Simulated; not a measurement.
A 96-atom cell of Yb on the Hf site in monoclinic HfO2, charge −1, off equilibrium (a step of a relaxation). Computed with PBE, PAW (plane waves to 420 eV). 2×2×2 shifted k-points, spin-polarised from a moment of 1 μB. The relaxation began from host sites, with small random moves.

```
96
Lattice="10.323 0.000 0.003 0.000 10.424 0.000 -1.800 0.000 10.552" Properties=species:S:1:pos:R:3 pbc="T T T"
Yb     1.195     0.196     1.117
Hf     0.788     2.402     3.703
Hf     3.458     2.805     1.527
Hf     3.031     4.970     4.175
O     -0.413     0.882     4.487
O     -0.046     1.780     1.901
O      1.435     3.869     5.147
O      1.866     3.979     2.535
O      2.446     1.322     2.849
O      2.950     1.375     0.068
O      4.239     3.503     3.436
O      4.672     4.321     0.794
Hf     0.323     0.225     6.371
Hf    -0.096     2.369     9.020
Hf     2.579     2.809     6.813
Hf     2.116     4.984     9.451
O     -1.355     0.926     9.665
O     -0.860     1.734     7.108
O      0.524     3.916    10.417
O      0.982     3.935     7.786
O      1.480     1.265     7.994
O      1.905     1.343     5.410
O      3.337     3.511     8.702
O      3.775     4.314     6.079
Hf     1.224     5.436     1.111
Hf     0.823     7.596     3.744
Hf     3.456     8.043     1.538
Hf     3.014    10.218     4.179
O     -0.408     6.116     4.468
O     -0.011     6.899     1.869
O      1.443     9.086     5.149
O      1.919     9.127     2.606
O      2.371     6.470     2.781
O      2.827     6.535     0.144
O      4.237     8.737     3.442
O      4.673     9.530     0.786
Hf     0.338     5.435     6.369
Hf    -0.120     7.596     9.001
Hf     2.590     8.050     6.823
Hf     2.119    10.215     9.459
O     -1.311     6.093     9.749
O     -0.871     6.911     7.094
O      0.628     9.017    10.376
O      0.995     9.152     7.776
O      1.483     6.468     8.019
O      1.932     6.550     5.402
O      3.342     8.705     8.710
O      3.791     9.521     6.084
Hf     6.391     0.221     1.100
Hf     5.950     2.380     3.748
Hf     8.626     2.821     1.533
Hf     8.187     4.994     4.187
O      4.768     0.893     4.487
O      5.175     1.723     1.839
O      6.605     3.871     5.160
O      7.052     3.961     2.523
O      7.500     1.263     2.761
O      7.963     1.351     0.124
O      9.398     3.523     3.470
O      9.811     4.348     0.819
Hf     5.499     0.221     6.379
Hf     5.051     2.384     9.014
Hf     7.738     2.823     6.824
Hf     7.306     4.981     9.461
O      3.888     0.883     9.738
O      4.304     1.718     7.104
O      5.701     3.881    10.435
O      6.157     3.953     7.793
O      6.624     1.267     8.033
O      7.089     1.338     5.406
O      8.512     3.516     8.709
O      8.937     4.317     6.082
Hf     6.375     5.437     1.103
Hf     5.933     7.610     3.749
Hf     8.615     8.023     1.558
Hf     8.222    10.202     4.159
O      4.745     6.109     4.477
O      5.183     6.942     1.837
O      6.620     9.084     5.151
O      7.001     9.165     2.518
O      7.523     6.478     2.768
O      7.957     6.548     0.130
O      9.374     8.663     3.446
O      9.738     9.493     0.778
Hf     5.497     5.431     6.378
Hf     5.050     7.599     9.007
Hf     7.731     8.035     6.812
Hf     7.304    10.192     9.466
O      3.839     6.114     9.755
O      4.296     6.912     7.114
O      5.685     9.107    10.412
O      6.164     9.140     7.785
O      6.631     6.466     8.041
O      7.077     6.551     5.400
O      8.498     8.683     8.697
O      8.941     9.500     6.071
```

Which atoms (counted from 1) feel the largest forces, and how much energy is released by the end of this relaxation?


| atom | Fx | Fy | Fz | size (eV/Å) |
|---|---|---|---|---|
| O6 | 0.68 | -0.41 | -0.26 | 0.83 |
| Hf51 | -0.42 | 0.57 | 0.35 | 0.80 |
| O9 | -0.36 | 0.19 | -0.60 | 0.73 |
| Hf2 | -0.15 | 0.01 | 0.66 | 0.68 |
| O43 | -0.51 | 0.20 | 0.34 | 0.64 |
| O10 | -0.61 | 0.10 | -0.14 | 0.64 |
Relaxation lowers the energy by 0.31 eV.
